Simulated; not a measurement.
# AlP with two functionals, 7 layers

Take AlP in the zinc blende structure (space group F-43m, No. 216; a = 5.508 Å) as the base. Axes: x, y, z lie along the cube axes.

(Cell as relaxed with PBE.)

Levels (PAW): PBE (420 eV, no SOC); r2SCAN (500 eV, no spin-orbit coupling).

Each level relaxes its own structure.

```csv
base,PBE,r2SCAN
volume per atom,20.88 Å³,20.56 Å³
lattice parameter a,5.508 Å,5.479 Å
band gap,1.63 eV,1.93 eV
```

It is then changed as follows: a free-standing slab of 7 layers (14 atoms, 2 a layer) is cut normal to [110], with 15 Å of vacuum and the in-plane cell held at bulk.

```json
[
 {"quantity": "excess energy per area of both faces (slab less bulk energy over the cell's area: twice a surface energy)", "PBE": "1.80 J/m²", "r2SCAN": "(withheld)"},
 {"quantity": "smallest direct gap", "PBE": "1.43 eV", "r2SCAN": "(withheld)"},
 {"quantity": "shift of the gap caused by the change", "PBE": "-0.54 eV", "r2SCAN": "(withheld)"},
 {"quantity": "band gap", "PBE": "1.10 eV", "r2SCAN": "(withheld)"}
]
```

Task: Predict the r2SCAN column.

Result: 
- excess energy per area of both faces (slab less bulk energy over the cell's area: twice a surface energy), r2SCAN: 2.08 J/m²
- smallest direct gap, r2SCAN: 1.72 eV
- shift of the gap caused by the change, r2SCAN: -0.50 eV
- band gap, r2SCAN: 1.42 eV

PBE's excess energy per area of both faces lies 0.28 J/m² below r2SCAN's; PBE's smallest direct gap lies 0.29 eV below r2SCAN's; PBE's shift of the gap caused by the change lies 0.033 eV below r2SCAN's; PBE's band gap lies 0.328 eV below r2SCAN's. Neither level is exact; r2SCAN is the comparison here, not a measurement.

Slab and bulk use different k-meshes, which limits the precision of the excess energy. No phonon test of stability was made.
